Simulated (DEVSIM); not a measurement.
Model (solved in DEVSIM): 1D drift-diffusion, Boltzmann statistics, complete ionisation; no tunnelling, impact ionisation, image-force lowering or self-heating.

Structure: InP p-i-n diode, at 300 K.

```
layer (left to right)  material  thickness (μm)  Nd (cm⁻³)  Na (cm⁻³)  τn (s)  τp (s)
---------------------  --------  --------------  ---------  ---------  ------  ------
1                           InP           0.150          -     2.9e17  4.7e-9  4.7e-9
2                           InP            1.90     5.7e13          -  4.7e-9  4.7e-9
3                           InP            3.90       2e17          -  4.7e-9  4.7e-9
```

Left contact: ohmic. Right contact: ohmic. Voltage is applied to the left contact. Recombination: SRH at mid-gap, radiative, Auger. Mobility is μmin + (μ − μmin)/(1 + (N/Nref)^α).

Constants are typed, rounded textbook-type inputs, not results; the design itself was drawn at random and stands for no fabricated device. Values at 300 K.

| parameter | InP |
|---|---|
| gap (eV) | 1.344 |
| affinity (eV) | 4.38 |
| permittivity | 12.5 |
| Nc (cm⁻³) | 5.7e17 |
| Nv (cm⁻³) | 1.1e19 |
| μn (cm²/Vs) | 5200 |
| μp (cm²/Vs) | 170 |
| μn,min | 400 |
| μp,min | 10 |
| Nref,n | 3e17 |
| Nref,p | 4.9e17 |
| αn | 0.47 |
| αp | 0.62 |
| B (cm³/s) | 1.2e-10 |
| Cn (cm⁶/s) | 9e-31 |
| Cp (cm⁶/s) | 9e-31 |

One input was changed, with this effect: dark forward voltage at 100 A/cm² 1.032 → 1.019 V; dark forward voltage at 1 A/cm² 0.879 → 0.872 V.

Task: Which change was it?
A. doping Nd of layer 2 5.7e+13 → 1.7e+12 cm^-3
B. thickness of layer 3 3.9 → 6.6 μm
C. minority lifetime in layer 3 4.7e-09 → 4.7e-10 s
D. minority lifetime in layer 1 4.7e-09 → 4.7e-08 s
E. constant mobility in place of the doping-dependent one
F. Auger recombination switched off

Result: E, constant mobility in place of the doping-dependent one
